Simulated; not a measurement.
Si (Fd-3m), HSE06 with spin-orbit coupling, rigid bands run with an electronic-structure code: band gap 1.12 eV, N_c = 2.77e19 cm⁻³ and N_v = 2.05e19 cm⁻³ at 300 K, conductivity masses of 0.275 mₑ (electrons) and 0.364 mₑ (holes). Take k_BT = 0.02585 eV.

### Question
A film of it is 3 nm thick. Estimate the confinement energies in an infinite well.

### Answer
ħ²π²/(2m t²) = 0.376 eV·nm²/(m/mₑ × t²) gives 152 meV for electrons and 115 meV for holes, so the gap would widen to about 1.39 eV. Finite barriers and nonparabolic bands lower this, and with several valleys or bands the heaviest mass along the normal sets the lowest level, not this average.

### Question
What thermal injection velocity √(2k_BT/πm) limits a ballistic channel?

### Answer
1.03e7 cm/s for electrons and 8.92e6 cm/s for holes, a ratio of √(m_h/m_e) = 1.15, for dilute carriers.

### Question
Find the intrinsic carrier density and the intrinsic Fermi level.

### Answer
n_i = √(N_c N_v) exp(−E_g/2k_BT) = 2.38e19 × exp(−21.66) = 9.3e9 cm⁻³. The level lies (k_BT/2) ln(N_v/N_c) = -4 meV from mid-gap (positive towards the conduction band). Each 0.1 eV added to the gap lowers n_i by a factor of 6.9.

Rigid, parabolic bands with the computed gap; masses take one relaxation time for all states. Geometry: cell and atoms relaxed with PBEsol.
